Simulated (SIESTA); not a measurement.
Short convergence ladders for NaBr (I4mm, 2 atoms in the cell)

```
NaBr
1.0
    0.00000     2.97008     2.97008
    2.97008     0.00000     2.97008
    2.97008     2.97008     0.00000
Na Br
1 1
Direct
  0.00842   0.00842   0.99158
  0.50000   0.50000   0.50000
```

Base method: GGA PBE, numerical atomic orbitals TZP, PseudoDojo PBE standard norm-conserving potentials (rewritten from UPF to PSML) (SIESTA).

Base settings: XC.functional = GGA; XC.authors = PBE; potentials = PseudoDojo PBE standard; PAO.BasisSize = TZP; PAO.EnergyShift = 0.01 Ry; MeshCutoff = 400 Ry; kgrid.MonkhorstPack = 3 3 3; OccupationFunction = FD; ElectronicTemperature = 232.09 K; MaxSCFIterations = 150.

**The setting MeshCutoff**

The second cell is the first with its lattice scaled by 0.98.

The k-mesh stays at the base's, so the ladder's end is converged at best in this setting alone.

Only quantities that move along the ladder and can be compared are tabulated; the gap is left out on so coarse a mesh.

```tsv
MeshCutoff	free energy less the last step's (meV/atom)	energy of the compressed cell less the first (meV/atom)	pressure (GPa)	largest difference of a force vector from the last step's (eV/Å)
180 Ry (211 Ry used)	-15.77	18.77	0.97	0.052
280 Ry (305 Ry used)	-5.02	17.44	0.91	0.012
340 Ry (376 Ry used)	-2.40	17.12	0.87	0.021
600 Ry (685 Ry used)	-0.18	16.71	0.86	0.004
800 Ry (846 Ry used)	0.00	16.89	0.82	0.000
```

State of the pressure at the end of the ladder: still drifting one way, by 0.05 GPa over the last two steps, so the last step is no safe reference.

Coarsest MeshCutoff that holds the forces within 0.01 eV/Å of the last step, with all finer ones: 600 Ry (685 Ry used); the step before is off by 0.021 eV/Å.

Coarsest MeshCutoff that holds the free energy within 1 meV/atom of the last step, with all finer ones: 600 Ry (685 Ry used); the step before is off by 2.4 meV/atom.

The energy difference between the two cells stays within 1 meV/atom of the last step's from 280 Ry on, the total only from 600 Ry on: much of the error is common to both cells and cancels.

**The setting basis size**

Moved along: PAO.BasisSize.

The second cell is the first with its lattice scaled by 0.98.

The mesh stays at the base's, so the ladder's end is converged at best in this setting alone.

The sets are ordered by size and need not be nested.

Only quantities that move along the ladder and can be compared are tabulated; the gap is left out on so coarse a mesh.

| basis (functions) | energy of the compressed cell less the first (meV/atom) | pressure (GPa) | largest difference of a force vector from the last step's (eV/Å) |
|---|---|---|---|
| SZ (9) | -11.26 | -1.96 | 0.019 |
| DZ (14) | -14.67 | -2.44 | 0.013 |
| SZP (17) | 13.39 | 0.50 | 0.005 |
| DZP (22) | 18.47 | 0.98 | 0.002 |
| TZP (27) | 16.93 | 0.87 | 0.000 |

Coarsest basis (functions) that holds the pressure within 0.5 GPa of the last step, with all finer ones: SZP (17); the step before is off by 3.3 GPa.

Coarsest basis (functions) that holds the forces within 0.01 eV/Å of the last step, with all finer ones: SZP (17); the step before is off by 0.013 eV/Å.

Coarsest basis (functions) that holds the energy of the compressed cell less the first within 2 meV/atom: not settled: the last two steps still differ by 1.5 meV/atom, over half the tolerance, so the ladder does not show it.

On the base run: the starting cell has typed, rounded lattice constants, without a prior relaxation at this level. Its lattice was rescaled by up to half a per cent. One atom was moved a little off its site on purpose. Values carry the incompleteness of an atom-centred basis.

Left out of this page: 1 run of the series failed or unconverged.
